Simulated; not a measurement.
Layered BN under load (space group Fmm2: flat honeycomb sheets in the xz plane, in a hypothetical stacking other than that of ordinary hexagonal BN), r2SCAN+D4, rigid bands run with an electronic-structure code. Condition of this run: hydrostatic pressure 5 GPa (the target of the relaxation). Band gap 3.44 eV, N_c = 1.31e19 cm⁻³ and N_v = 4.53e19 cm⁻³ at 300 K, conductivity masses along x (a = (0.00, 3.05, 2.15) Å; b = (1.25, 0.00, 2.15) Å; c = (1.25, 3.05, 0.00) Å) of 2.04 mₑ (electrons) and 1.00 mₑ (holes). Take k_BT = 0.02585 eV.

Find the intrinsic carrier density and the intrinsic Fermi level.

n_i = √(N_c N_v) exp(−E_g/2k_BT) = 2.44e19 × exp(−66.53) = 3.1e-10 cm⁻³. The level lies (k_BT/2) ln(N_v/N_c) = 16 meV from mid-gap (positive towards the conduction band). Each 0.1 eV added to the gap lowers n_i by a factor of 6.9.

What thermal injection velocity √(2k_BT/πm) limits a ballistic channel along the direction named?

3.77e6 cm/s for electrons and 5.38e6 cm/s for holes, a ratio of √(m_h/m_e) = 0.700, for dilute carriers.

A film of it is 8 nm thick, with its normal along the direction named. Estimate the confinement energies in an infinite well.

ħ²π²/(2m t²) = 0.376 eV·nm²/(m/mₑ × t²) gives 2.88 meV for electrons and 5.88 meV for holes, so the gap would widen to about 3.45 eV. Finite barriers and nonparabolic bands lower this, and with several valleys or bands the heaviest mass along the normal sets the lowest level, not this average.

Rigid bands with the computed gap; masses take one relaxation time for all states. Spin-orbit coupling is left out. Geometry: cell and atoms relaxed with r2SCAN+D4.
